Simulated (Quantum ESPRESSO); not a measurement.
# Input and output of a self-consistent single point for FeSb (P6_3/mmc, 4 atoms in the cell) (Quantum ESPRESSO)

Level of theory: LDA (PZ), PSlibrary PAW (LDA) pseudopotentials (plane waves; Quantum ESPRESSO).

The input file:

```fortran
&control
   calculation = 'scf'
   prefix = 'fesb'
   outdir = './work'
   pseudo_dir = './'
   tprnfor = .true.
   tstress = .true.
/
&system
   ibrav = 0
   celldm(1) = 7.5868908500
   nat = 4
   ntyp = 2
   ecutwfc = 55
   ecutrho = 330
   occupations = 'smearing'
   smearing = 'gaussian'
   degauss = 0.0099958
   nspin = 2
   starting_magnetization(1) = 0.500
/
&electrons
   conv_thr = 1.0e-11
   mixing_beta = 0.3
/
ATOMIC_SPECIES
Fe    55.8450  Fe.pz-n-kjpaw_psl.1.0.0.UPF
Sb   121.7600  Sb.pz-n-kjpaw_psl.1.0.0.UPF
CELL_PARAMETERS alat
   1.0000000000     0.0000000000     0.0000000000
  -0.5000000000     0.8660254038     0.0000000000
   0.0000000000     0.0000000000     1.2503108057
ATOMIC_POSITIONS crystal
Fe    0.0000000000    0.0000000000    0.0000000000
Fe    0.0000000000    0.0000000000    0.5000000000
Sb    0.6666666667    0.3333333333    0.2500000000
Sb    0.3333333333    0.6666666667    0.7500000000
K_POINTS automatic
6 6 4  0 0 0
```

Output, abridged:

```
     file Fe.pz-n-kjpaw_psl.1.0.0.UPF: wavefunction(s)  4S 4P 3D renormalized
     file Sb.pz-n-kjpaw_psl.1.0.0.UPF: wavefunction(s)  5S renormalized
     Message from routine setup:
     using ibrav=0 with symmetry is DISCOURAGED, use correct ibrav instead
     G-vector sticks info
     --------------------
     sticks:   dense  smooth     PW     G-vecs:    dense   smooth      PW
     Sum        1285     859    253                47707    26031    4177

     bravais-lattice index     =            0
     lattice parameter (alat)  =       7.5869  a.u.
     unit-cell volume          =     472.8682 (a.u.)^3
     number of atoms/cell      =            4
     number of atomic types    =            2
     number of electrons       =        26.00
     number of Kohn-Sham states=           17
     kinetic-energy cutoff     =      55.0000  Ry
     charge density cutoff     =     330.0000  Ry
     scf convergence threshold =      1.0E-11
     mixing beta               =       0.3000
     number of iterations used =            8  plain     mixing
     Exchange-correlation= SLA  PZ   NOGX NOGC
                           (   1   1   0   0   0   0   0)

     crystal axes: (cart. coord. in units of alat)
               a(1) = (   1.000000   0.000000   0.000000 )
               a(2) = (  -0.500000   0.866025   0.000000 )
               a(3) = (   0.000000   0.000000   1.250311 )

     reciprocal axes: (cart. coord. in units 2 pi/alat)
               b(1) = (  1.000000  0.577350 -0.000000 )
               b(2) = (  0.000000  1.154701  0.000000 )
               b(3) = (  0.000000 -0.000000  0.799801 )

     ./Fe.pz-n-kjpaw_psl.1.0.0.UPF
     Pseudo is Projector augmented-wave + core cor, Zval =  8.0
     Shape of augmentation charge: PSQ
     Using radial grid of 1191 points,  6 beta functions with:
     Q(r) pseudized with 0 coefficients

     ./Sb.pz-n-kjpaw_psl.1.0.0.UPF
     Pseudo is Projector augmented-wave + core cor, Zval =  5.0
     Shape of augmentation charge: PSQ
     Using radial grid of 1243 points,  6 beta functions with:
     Q(r) pseudized with 0 coefficients

     atomic species   valence    mass     pseudopotential
     Fe                8.00    55.84500     Fe( 1.00)
     Sb                5.00   121.76000     Sb( 1.00)

     Starting magnetic structure
     atomic species   magnetization
     Fe              0.500
     Sb              0.000

     24 Sym. Ops., with inversion, found (12 have fractional translation)

   Cartesian axes

     site n.     atom                  positions (alat units)
         1        Fe     tau(   1) = (   0.0000000   0.0000000   0.0000000  )
         2        Fe     tau(   2) = (   0.0000000   0.0000000   0.6251554  )
         3        Sb     tau(   3) = (   0.5000000   0.2886751   0.3125777  )
         4        Sb     tau(   4) = (  -0.0000000   0.5773503   0.9377331  )

     number of k points=    21  Gaussian smearing, width (Ry)=  0.0100
                       cart. coord. in units 2pi/alat
        k(    1) = (   0.0000000   0.0000000   0.0000000), wk =   0.0069444
        k(    2) = (   0.0000000   0.0000000   0.1999503), wk =   0.0138889
        k(    3) = (   0.0000000   0.0000000  -0.3999006), wk =   0.0069444
   [... 18 lines left out ...]

     Dense  grid:    47707 G-vectors     FFT dimensions: (  45,  45,  60)

     Smooth grid:    26031 G-vectors     FFT dimensions: (  36,  36,  48)

     Initial potential from superposition of free atoms

     starting charge      25.9981, renormalised to      26.0000

     Self-consistent Calculation

     iteration #  1     ecut=    55.00 Ry     beta= 0.30
     Davidson diagonalization with overlap
     ethr =  1.00E-02,  avg # of iterations =  2.0

     total energy              =    -947.63417049 Ry
     estimated scf accuracy    <       0.30538887 Ry

     total magnetization       =     3.79 Bohr mag/cell
     absolute magnetization    =     4.23 Bohr mag/cell

     iteration #  2     ecut=    55.00 Ry     beta= 0.30
     Davidson diagonalization with overlap
     ethr =  1.17E-03,  avg # of iterations =  3.6

     total energy              =    -947.72006813 Ry
     estimated scf accuracy    <       0.40419815 Ry

     total magnetization       =     4.21 Bohr mag/cell
     absolute magnetization    =     4.66 Bohr mag/cell

     iteration #  3     ecut=    55.00 Ry     beta= 0.30
     Davidson diagonalization with overlap
     ethr =  1.17E-03,  avg # of iterations =  1.1

     total energy              =    -947.75218426 Ry
     estimated scf accuracy    <       0.06557449 Ry

     total magnetization       =     3.68 Bohr mag/cell
     absolute magnetization    =     4.23 Bohr mag/cell

   [... 30 blocks of this kind left out ...]

     iteration # 34     ecut=    55.00 Ry     beta= 0.30
     Davidson diagonalization with overlap
     ethr =  1.26E-13,  avg # of iterations =  2.4

     total energy              =    -947.78514176 Ry
     estimated scf accuracy    <          1.3E-11 Ry

     total magnetization       =     2.31 Bohr mag/cell
     absolute magnetization    =     2.69 Bohr mag/cell

     iteration # 35     ecut=    55.00 Ry     beta= 0.30
     Davidson diagonalization with overlap
     ethr =  1.00E-13,  avg # of iterations =  1.1

     Magnetic moment per site  (integrated on atomic sphere of radius R)
     atom   1 (R=0.258)  charge=  6.6189  magn=  1.2187
     atom   2 (R=0.258)  charge=  6.6189  magn=  1.2187
     atom   3 (R=0.271)  charge=  2.2377  magn= -0.0451
     atom   4 (R=0.271)  charge=  2.2377  magn= -0.0451

     End of self-consistent calculation

 ------ SPIN UP ------------

          k = 0.0000 0.0000 0.0000 (  3233 PWs)   bands (ev):

    -2.5096   2.0930   4.4054   6.2760   6.2760   7.1232   7.7981   7.7981
     8.7217   8.7217   9.4912   9.4912  10.7798  10.7798  11.2404  13.2238
    13.2238

          k = 0.0000 0.0000 0.2000 (  3250 PWs)   bands (ev):

    -2.1437   0.6196   6.1606   6.5244   6.5244   7.4111   7.9840   7.9840
     8.1718   8.1718   9.0442   9.0442  10.6750  11.6341  11.6341  12.7029
    13.1573

   [... 19 blocks of this kind left out ...]

 ------ SPIN DOWN ----------

          k = 0.0000 0.0000 0.0000 (  3233 PWs)   bands (ev):

    -2.5016   2.0728   4.5180   6.7385   6.7385   7.8544   8.7664   8.7664
     9.5725   9.5725  10.7956  10.7956  10.8267  10.8267  12.1912  13.1582
    13.7803

          k = 0.0000 0.0000 0.2000 (  3250 PWs)   bands (ev):

    -2.1361   0.6216   6.3106   7.0049   7.0049   8.1465   8.8236   8.8236
     8.9669   8.9669  10.1258  10.1258  11.3870  12.0409  12.0409  12.6935
    13.6904

   [... 19 blocks of this kind left out ...]

     the Fermi energy is    10.0658 ev

!    total energy              =    -947.78514176 Ry
     estimated scf accuracy    <          3.1E-12 Ry
     smearing contrib. (-TS)   =      -0.00373505 Ry
     internal energy E=F+TS    =    -947.78140671 Ry

     The total energy is F=E-TS. E is the sum of the following terms:
     one-electron contribution =      -5.37591759 Ry
     hartree contribution      =      29.72969371 Ry
     xc contribution           =     -85.39534439 Ry
     ewald contribution        =     -98.41931483 Ry
     one-center paw contrib.   =    -788.32052360 Ry

     total magnetization       =     2.31 Bohr mag/cell
     absolute magnetization    =     2.69 Bohr mag/cell

     convergence has been achieved in  35 iterations

     Forces acting on atoms (cartesian axes, Ry/au):

     atom    1 type  1   force =    -0.00000000   -0.00000000    0.00000000
   [... zero for the other atoms too ...]

     Total force =     0.000000     Total SCF correction =     0.000000

          total   stress  (Ry/bohr**3)                   (kbar)     P=      -97.45
  -0.00066177   0.00000000  -0.00000000          -97.35        0.00       -0.00
   0.00000000  -0.00066177  -0.00000000            0.00      -97.35       -0.00
  -0.00000000  -0.00000000  -0.00066387           -0.00       -0.00      -97.66

   JOB DONE.
```

The run converged in 35 iterations.

The starting cell comes from a database of computed structures (which also holds hypothetical and non-ambient phases and stackings), without a prior relaxation at this level. The magnetic order is the one reached from the typed start; others were not searched systematically. With a pressure of about -10 GPa the cell is away from its equilibrium volume at this level.

Cost on one core of a shared machine: roughly 3 min.
